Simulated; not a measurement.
Related cells compared by their band gap.

Cell A: BeTe (zinc blende, F-43m), 2 atoms in the cell, k-point mesh 10×10×10 on the run's own vectors.
```
CELL_PARAMETERS angstrom
      0.00000     2.82856     2.82856
      2.82856     0.00000     2.82856
      2.82856     2.82856     0.00000
ATOMIC_POSITIONS crystal
  Be 0.00000 0.00000 0.00000
  Te 0.25000 0.25000 0.25000
```

Cell B: BeTe (wurtzite, P6₃mc), 4 atoms in the cell; this is a cell from a database of computed structures that this text hasn't matched to a measured one, k-point mesh 12×12×6 on the run's own vectors.
```xyz
4
Lattice="3.9852 0.0000 0.0000 -1.9926 3.4513 0.0000 0.0000 0.0000 6.5834" Properties=species:S:1:pos:R:3 pbc="T T T"
Be     1.9926     1.1504     3.2970
Be     0.0000     2.3008     0.0053
Te     1.9926     1.1504     5.7552
Te     0.0000     2.3008     2.4635
```

Cell C: BeTe (P6₃/mmc), 4 atoms in the cell; this is a structure built by hand that this text hasn't matched to a measured one, k-point mesh 12×12×6 on the run's own vectors.
```yaml
crystal:
  lattice:
    - [4.03101, 0.00000, 0.00000]
    - [-2.01550, 3.49095, 0.00000]
    - [0.00000, 0.00000, 8.12666]
  atoms:
    - { symbol: Be, position: [0.33333, 0.66667, 0.25000] }
    - { symbol: Te, position: [0.33333, 0.66667, 0.75000] }
    - { symbol: Be, position: [0.66667, 0.33333, 0.75000] }
    - { symbol: Te, position: [0.66667, 0.33333, 0.25000] }
```

Cell D: BeTe (rock salt, Fm-3m), 2 atoms in the cell; this is a structure built by hand that this text hasn't matched to a measured one, k-point mesh 12×12×12 on the run's own vectors.
```
CELL_PARAMETERS angstrom
      0.00000     2.68478     2.68478
      2.68478     0.00000     2.68478
      2.68478     2.68478     0.00000
ATOMIC_POSITIONS crystal
  Be 0.00000 0.00000 0.00000
  Te 0.50000 0.50000 0.50000
```

Plane-wave PAW calculations with the program, its default PAW set, cutoff 500 eV. The structures are at rest with r2SCAN. Neutral cells; Fermi-Dirac smearing of at most 0.05 eV in the solids, energies taken to zero width. The runs are scalar-relativistic, without spin-orbit coupling. A dispersion term ran beside these levels; it doesn't touch the electrons. Gaps are highest filled to lowest empty Kohn-Sham level on the run's k-point mesh, states of defects and surfaces included; edges off the mesh make the true gap smaller, and under 0.08 eV counts as none.

**Question.** What does r2SCAN give for the band gap of each cell (eV)?

**Answer.** 
```csv
system,r2SCAN
A,2.38 (indirect)
B,2.57 (indirect)
C,3.03 (indirect)
D,none
```

With r2SCAN the value is lowest for D and highest for C.
